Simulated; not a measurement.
We consider zinc-blende ZnO (metastable phase), described by B3LYP (VWN-RPA form) (plane waves, PAW).

Run with plane-wave cutoff 460 eV, 8×8×8 k mesh, Fermi–Dirac smearing 0.01 eV, scalar-relativistic PAW data made under PBE.

On both sides of the equilibrium volume: at 11.821 Å³/atom the pressure is 5.32 GPa and the direct gap at Γ 2.755 eV; at 12.533 Å³/atom they are -2.94 GPa and 2.607 eV. The fitted bulk modulus is 137 GPa.

Q: Work out the volume deformation potential of this gap and its pressure coefficient, in two ways.

A: a_V = dE_g/d ln V = (2.607 − 2.755)/ln(12.533/11.821) = -2.53 eV. Since dP = −B d ln V, dE_g/dP = −a_V/B = 18 meV/GPa. Straight from the pressures: (2.755 − 2.607)/(5.32 − (-2.94)) = 18 meV/GPa. At this level and over this range the gap at Γ widens under pressure.

Note: the relaxation could not lower the start's symmetry, so the cell can be a saddle point above a distorted one.
